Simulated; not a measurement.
# PbTe: thickness series

The parent structure is PbTe in the rock salt structure (space group Fm-3m, No. 225; a = 6.4429 Å). Axes: x, y, z lie along the cube axes.

Free-standing slabs (2 atom(s) a layer) normal to the z axis with 15 Å of vacuum; in-plane cell held at bulk.

All numbers come from an electronic-structure code, PBEsol, PAW, cutoff 420 eV, no SOC.

Notes on the quantities. layer's space group: with vacuum; excess energy per area of both faces: slab less bulk energy over the cell's area: twice a surface energy.

| change | gap character | layer's space group | excess energy per area of both faces |
|---|---|---|---|
| 1 layer | direct at X | P4/mmm (No. 123) | – |
| 2 layers | direct at k = (0, 0.429, 0) in the run's primitive reciprocal basis | P4/nmm (No. 129) | 0.37 J/m² |
| 3 layers | direct at X | P4/mmm (No. 123) | 0.54 J/m² |
| 4 layers | direct at k = (0, 0.429, 0) in the run's primitive reciprocal basis | P4/nmm (No. 129) | 0.44 J/m² |
| 5 layers | direct at X | P4/mmm (No. 123) | 0.49 J/m² |
| 6 layers | direct at k = (0, 0.429, 0) in the run's primitive reciprocal basis | P4/nmm (No. 129) | 0.46 J/m² |
| 7 layers | direct at X | P4/mmm (No. 123) | 0.47 J/m² |

Slab and bulk use different k-meshes, which limits the precision of the excess energy. Spin-orbit coupling, missing from the scalar runs, can matter with Pb and Te. Stability against distortions was not tested. k-point labels follow each cell's own Brillouin zone. The value 0.429 is 3/7, a point of the slabs' 7 × 7 × 1 k-mesh: in the even layers the band edges lie near it, off X, but their exact place, and whether the gap is exactly direct, are known only to within the k-point spacing.
